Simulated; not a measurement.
System: ZrO2 (Pbca, No. 61, 24 atoms in the cell; start mp-1190186; a measured phase of this formula has another space group). Method: PBEsol (PAW).

Run with plane-wave cutoff 520 eV, 8×4×6 k mesh (along the axes of the cell as run), Fermi–Dirac smearing 0.01 eV, scalar-relativistic PAW data made under PBE.

Cell (relaxed at this level):

```xyz
24
Lattice="5.0715 0.0000 0.0000 0.0000 10.0438 0.0000 0.0000 0.0000 5.2486" Properties=species:S:1:pos:R:3 pbc="T T T"
Zr     3.8167     3.8637     5.0650
Zr     1.2548     6.1800     0.1836
Zr     3.7905     6.1800     2.4407
Zr     1.2809     3.8637     2.8078
Zr     1.2809     1.1582     0.1836
Zr     3.7905     8.8856     5.0650
Zr     1.2548     8.8856     2.8078
Zr     3.8167     1.1582     2.4407
O      3.1844     2.9141     3.2802
O      1.8871     7.1297     1.9684
O      4.4229     7.1297     0.6559
O      0.6486     2.9141     4.5927
O      0.6486     2.1078     1.9684
O      4.4229     7.9359     3.2802
O      1.8871     7.9359     4.5927
O      3.1844     2.1078     0.6559
O      5.0598     4.7950     1.3710
O      0.0117     5.2488     3.8776
O      2.5474     5.2488     3.9952
O      2.5241     4.7950     1.2533
O      2.5241     0.2269     3.8776
O      2.5474     9.8169     1.3710
O      0.0117     9.8169     1.2533
O      5.0598     0.2269     3.9952
```

Problem. What does this level give for the band gap?

Solution. 
- band gap = 3.74 eV (on the SCF k mesh)

Note: the relaxation could not lower the start's symmetry, so the cell can be a saddle point above a distorted one.

Spin–orbit coupling is not included.

Computed values are for the static lattice.

It cost roughly 25 core-minutes of CPU time.

A start named mp-… is a Materials Project structure, which need not be a measured phase.
